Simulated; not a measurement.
## InSb under a change: biaxial strain +3.01 %, plane normal [001]

Start from InSb in a hypothetical rock salt structure (space group Fm-3m, No. 225; a = 6.088 Å), relaxed at zero pressure; under ambient conditions InSb is zinc blende. Axes: x, y, z lie along the cube axes.

Modification: tensile biaxial strain of 3.01 % in the plane normal to [001], as in epitaxy on a mismatched substrate; the out-of-plane cell vector and the atoms relax.

All numbers come from an electronic-structure code, r2SCAN, PAW, cutoff 500 eV, spin-orbit coupling left out. Γ-centred 13×13×13 mesh, Fermi–Dirac width 0.05 eV.

```tsv
quantity	base	changed	shift
volume per atom	28.21 Å³	29.59 Å³	+1.39 Å³
space group	Fm-3m (No. 225)	I4/mmm (No. 139)	–
shortest interatomic distance	3.044 Å	3.010 Å	-0.034 Å
energy relative to the base (free energy F)	0 meV/atom	+18 meV/atom	+18 meV/atom
pressure	0.0 GPa	-2.1 GPa	-2.1 GPa
band gap	zero	zero	–
out-of-plane strain (rough)	–	-1.12 %	–
mean in-plane stress (compression positive) (rough)	–	-3.2 GPa	–
```

Cost of the whole job for the changed cell (relaxation, final SCF and bands): very roughly 110 core-seconds.

Values marked rough: for a metal this mesh leaves anisotropic stresses uncertain by several tenths of a GPa. Each relaxation kept the symmetry of its starting cell; stability was not tested.
